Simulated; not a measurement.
AlSb under load (space group R3m), the program with r2SCAN with spin-orbit coupling, rigid bands. Condition of this run: uniaxial stress along [111] of 1 GPa (compression positive) (the target of the relaxation). Band gap 1.25 eV, N_c = 4.58e19 cm⁻³ and N_v = 5.57e18 cm⁻³ at 300 K, conductivity masses of 0.354 mₑ (electrons) and 0.339 mₑ (holes). Take k_BT = 0.02585 eV.

Problem. What built-in voltage has an abrupt junction with N_A = 1e17 and N_D = 1e18 cm⁻³, all dopants ionised?

Solution. V_bi = E_g/e − (k_BT/e) ln(N_c N_v/(N_A N_D)) = 1.25 − 0.02585 × 7.84 = 1.05 V, for the computed gap.

Problem. A film of it is 3 nm thick. Estimate the confinement energies in an infinite well.

Solution. ħ²π²/(2m t²) = 0.376 eV·nm²/(m/mₑ × t²) gives 118 meV for electrons and 123 meV for holes, so the gap would widen to about 1.49 eV. Finite barriers and nonparabolic bands lower this, and with several valleys or bands the heaviest mass along the normal sets the lowest level, not this average.

Problem. Find the intrinsic carrier density and the intrinsic Fermi level.

Solution. n_i = √(N_c N_v) exp(−E_g/2k_BT) = 1.60e19 × exp(−24.18) = 5.1e8 cm⁻³. The level lies (k_BT/2) ln(N_v/N_c) = -27 meV from mid-gap (positive towards the conduction band). Each 0.1 eV added to the gap lowers n_i by a factor of 6.9.

Rigid bands with the computed gap; masses take one relaxation time for all states.
